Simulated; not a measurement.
```
CELL_PARAMETERS angstrom
      4.21475     0.00000     0.00000
      0.00000     5.95575     0.00000
      0.00000     0.00000    36.21955
ATOMIC_POSITIONS crystal
  Ge 0.00000 0.01562 0.00343
  Ge 0.50000 0.25588 0.99851
  Ge 0.50000 0.49402 0.05582
  Ge 0.00000 0.73805 0.05620
  Ge 0.00000 0.99845 0.11134
  Ge 0.50000 0.24280 0.11170
  Ge 0.50000 0.49800 0.16714
  Ge 0.00000 0.74243 0.16698
  Ge 0.00000 0.99806 0.22253
  Ge 0.50000 0.24256 0.22265
  Ge 0.50000 0.49778 0.27817
  Ge 0.00000 0.74229 0.27808
  Ge 0.00000 0.99770 0.33363
  Ge 0.50000 0.24222 0.33368
  Ge 0.50000 0.49762 0.38920
  Ge 0.00000 0.74216 0.38916
  Ge 0.00000 0.99762 0.44469
  Ge 0.50000 0.24216 0.44473
  Ge 0.50000 0.49770 0.50026
  Ge 0.00000 0.74222 0.50022
  Ge 0.00000 0.99778 0.55572
  Ge 0.50000 0.24229 0.55581
  Ge 0.50000 0.49806 0.61136
  Ge 0.00000 0.74256 0.61124
  Ge 0.00000 0.99800 0.66675
  Ge 0.50000 0.24243 0.66692
  Ge 0.50000 0.49845 0.72255
  Ge 0.00000 0.74280 0.72219
  Ge 0.00000 0.99402 0.77807
  Ge 0.50000 0.23805 0.77770
  Ge 0.50000 0.51562 0.83046
  Ge 0.00000 0.75588 0.83539
  Zn 0.00000 0.02477 0.88732
  Se 0.50000 0.27958 0.88869
  Zn 0.50000 0.52477 0.94658
  Se 0.00000 0.77958 0.94521
```

All values below come from PBE (plane waves to 420 eV, PAW). Spin–orbit coupling is left out; PBE gaps are too small against experiment. Its k-point mesh 7×5×1, Fermi–Dirac width 0.01 eV.

This cell holds two materials in layers. Name them, and give its gap.

A (110) superlattice of 16 layers of Ge and 2 of ZnSe (both in the zinc blende type), in-plane lattice that of InP; the cell holds Ge32Zn2Se2.
| Property | Value |
|---|---|
| strain of bulk Ge held on this lattice, in plane and along the normal | +3.46 and +3.37 %, then -1.22 % |
| strain of bulk ZnSe held on this lattice, in plane and along the normal | +3.97 and +3.89 %, then -2.37 % |
| PBE gap of the superlattice over the mesh and listed points off it | closed, bands overlapping by 0.3 eV |
